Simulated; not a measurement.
Functionals compared on a constructed model of the (0001) surface of hcp Co, ferromagnetic, a pseudomorphic layer of Rh in the host's stacking (bottom of the slab: a bare face, its two planes held), in the program (plane waves, PAW). The structure was relaxed with PBE; the other rows are single points on it. Cutoff 420 eV.

Slab: 7 atoms, 12.5 Å thick at the start with caps and adatoms (thin: gaps and levels are the slab's own); k 17x17x1, smearing 0.1 eV, dipole-corrected; 2 atoms held, the rest relaxed; held to the start's symmetry, so lower structures may exist; spin-polarised, ending with about 10.5 μB a cell; orders that need a larger cell were not tried, no spin-orbit, no U. In PBE it is, or lies within 0.01 eV a 1x1 cell of, the lowest of the 2 structures of its composition computed so far; subsurface sites and larger cells were not tried. These notes are the PBE run's. RPBE: The program's check for a lower electronic state was not made.

| functional | work function of the top face (eV) | magnetic moment of the cell (μB) | rough cost of the single point |
|---|---|---|---|
| PBE | 5.19 | 10.48 | – |
| RPBE | … | 10.57 | about 100 core-seconds (a rough figure) |

Task: Complete the blanks.

Result: 
- RPBE, work function of the top face (eV): 5.01

The program is a quantum-chemistry and plane-wave code.
